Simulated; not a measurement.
**How far PBE and r2SCAN part for CaClF, pressure 5 GPa**

Take CaClF (space group P4/nmm, No. 129; a = 3.907 Å, c = 6.959 Å) as the base.

(Cell as relaxed with PBE.)

Levels (PAW): PBE (420 eV, scalar-relativistic without spin-orbit coupling); r2SCAN (500 eV, without spin-orbit coupling).

Each level relaxes its own structure.

```
base                      PBE    r2SCAN
-------------------  --------  --------
volume per atom      17.70 Å³  17.13 Å³
lattice parameter a   3.907 Å   3.867 Å
band gap              5.66 eV   6.28 eV
```

The change: cell and atoms relaxed at a pressure of 5 GPa.

```tsv
quantity	PBE	r2SCAN
valence-band top at Γ (three highest levels, from the VBM)	0.00, 0.00, -0.09 eV	?
volume per atom	16.32 Å³	?
band gap	5.58 eV	?
electron mass	0.99 mₑ along c, 0.52 mₑ across (at Γ)	?
```

Predict the r2SCAN column.


- valence-band top at Γ (three highest levels, from the VBM), r2SCAN: 0.00, 0.00, -0.04 eV
- volume per atom, r2SCAN: 15.93 Å³
- band gap, r2SCAN: 6.20 eV
- electron mass, r2SCAN: 0.97 mₑ along c, 0.50 mₑ across (at Γ)

PBE's volume per atom lies 0.383 Å³ above r2SCAN's (2.4 %); PBE's band gap lies 0.615 eV below r2SCAN's. Neither level is exact; r2SCAN is the comparison here, not a measurement.

Load acts through the strain it causes; cell and atoms are relaxed under it. Masses are band curvatures over ±0.01 Å⁻¹ around the edge. No phonon test of stability was made. Competing high-pressure phases were not computed.
